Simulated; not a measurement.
This concerns the formation energy of Sc4N3O (Pm-3m) from the elements. Reaction: 4 Sc (hcp) + 1/2 O2 (gas) + 3/2 N2 (gas) → Sc4N3O (Pm-3m). A negative value means that the right-hand side lies lower. The value is per atom of the solid.

Sc4N3O (Pm-3m), 8 atoms in the cell; this is a structure built by hand that this text hasn't matched to a measured one; metallic (partly filled levels) with PBE, k-point mesh 8×8×8 on the run's own vectors.
```
Sc4N3O
1.0
    4.49430     0.00000     0.00000
    0.00000     4.49430     0.00000
    0.00000     0.00000     4.49430
Sc O N
4 1 3
Cartesian
  0.00000   2.24715   2.24715
  0.00000   0.00000   0.00000
  2.24715   2.24715   0.00000
  2.24715   0.00000   2.24715
  2.24715   2.24715   2.24715
  2.24715   0.00000   0.00000
  0.00000   2.24715   0.00000
  0.00000   0.00000   2.24715
```

Sc (hcp, P6₃/mmc), 2 atoms in the cell, k-point mesh 24×24×12 on the run's own vectors. Conventional cell: a = 3.318 Å, b = 3.318 Å, c = 5.185 Å, α = 90.00°, β = 90.00°, γ = 120.00°.

An isolated O2 molecule (triplet) in a box of 11 × 11 × 13 Å.

An isolated N2 molecule (singlet) in a box of 11 × 11 × 13 Å.

Plane-wave PAW calculations with the program, its default PAW set, cutoff 500 eV. The structures are at rest with PBE; other levels are single points on them. Neutral cells; Fermi-Dirac smearing of at most 0.10 eV in the solids, energies taken to zero width. The lattices are those relaxed with PBE, so at other levels the solids can be strained. A dispersion term (D3(BJ), or D4 for r2SCAN) was computed beside these levels and is taken off wherever the name lacks it. No zero-point or thermal terms. The structures are the rest points that the relaxations reached, not proven lowest.

### Question
Predict the value from r2SCAN.

### Answer
-2.52 eV/atom, for 4 Sc (hcp) + 1/2 O2 (gas) + 3/2 N2 (gas) → Sc4N3O (Pm-3m).
